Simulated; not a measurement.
# PBE against PBEsol: hypothetical zinc blende HgO, strain tensor (xx, yy, zz, yz, xz, xy) = (+0.50, +1.94, −1.07, +0.71, +0.12, −0.41) %

Take HgO in the zinc blende structure (space group F-43m, No. 216; a = 5.293 Å; a hypothetical phase, not in the database extracts checked) as the base. Axes: x, y, z lie along the cube axes.

(Cell as relaxed with PBE.)

Levels (PAW): PBE (420 eV, no spin-orbit coupling); PBEsol (420 eV, no spin-orbit coupling).

Each level relaxes its own structure.

```csv
base,PBE,PBEsol
volume per atom,18.53 Å³,17.53 Å³
lattice parameter a,529.3 pm,519.6 pm
band gap,zero,zero
```

Perturbation: strain tensor (xx, yy, zz, yz, xz, xy) = (+0.50, +1.94, −1.07, +0.71, +0.12, −0.41) %; the atoms relax in the strained cell.

```tsv
quantity	PBE	PBEsol
pressure (mean of the normal stresses, compression positive)	-1.1 GPa	-1.3 GPa
shortest interatomic distance	228.7 pm	224.1 pm
largest internal atomic displacement	0.022 Å	0.024 Å
energy relative to the base (free energy F)	+1.1 meV/atom	+0.9 meV/atom
```

PBE's pressure lies 0.2 GPa above PBEsol's; PBE's shortest interatomic distance lies 4.53 pm above PBEsol's (2.0 %). Neither level is exact; PBEsol is the comparison here, not a measurement.

Spin-orbit coupling, missing from the scalar runs, can matter with Hg. No phonon test of stability was made. All final runs are without spin polarisation. Gaps under 0.05 eV, about the width of the smearing, are given as zero. A zero or small gap of HgO can be the functional's error rather than a property of the material.
